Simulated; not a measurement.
# SnS2 with two functionals, biaxial strain −1.95 %, plane normal [001], relaxed out of plane

Base system: SnS₂ in the CdI2 type structure (space group P-3m1, No. 164; a = 3.669 Å, c = 5.806 Å; layered, stacked along the Cartesian z axis). Axes: x lies along a and z along c of the hexagonal cell.

(Cell as relaxed with PBE-D3(BJ).)

Levels (PAW): PBE-D3(BJ) (420 eV, scalar-relativistic without spin-orbit coupling); r2SCAN+rVV10 (500 eV, no spin-orbit coupling).

Each level relaxes its own structure.

| base | PBE-D3(BJ) | r2SCAN+rVV10 |
|---|---|---|
| volume per atom | 22.57 Å³ | 23.07 Å³ |
| lattice parameter a | 3.669 Å | 3.661 Å |
| band gap | 1.27 eV | 1.76 eV |

One thing is altered: compressive biaxial strain of 1.95 % in the plane normal to [001], as in epitaxy on a mismatched substrate; the out-of-plane cell vector and the atoms relax.

```tsv
quantity	PBE-D3(BJ)	r2SCAN+rVV10
out-of-plane strain	+1.65 %	[?]
smallest direct gap	1.90 eV	[?]
shift of the gap caused by the change	+0.15 eV	[?]
band gap	1.42 eV	[?]
```

### Question
Predict the r2SCAN+rVV10 column.

### Answer

- out-of-plane strain, r2SCAN+rVV10: +1.50 %
- smallest direct gap, r2SCAN+rVV10: 2.24 eV
- shift of the gap caused by the change, r2SCAN+rVV10: +0.05 eV
- band gap, r2SCAN+rVV10: 1.80 eV

PBE-D3(BJ)'s out-of-plane strain lies 0.142 % above r2SCAN+rVV10's; PBE-D3(BJ)'s smallest direct gap lies 0.34 eV below r2SCAN+rVV10's; PBE-D3(BJ)'s shift of the gap caused by the change lies 0.105 eV above r2SCAN+rVV10's; PBE-D3(BJ)'s band gap lies 0.38 eV below r2SCAN+rVV10's. Neither level is exact; r2SCAN+rVV10 is the comparison here, not a measurement.

Semilocal Kohn–Sham gaps tend to fall short of experiment. Whether these cells are dynamically stable was not tested.
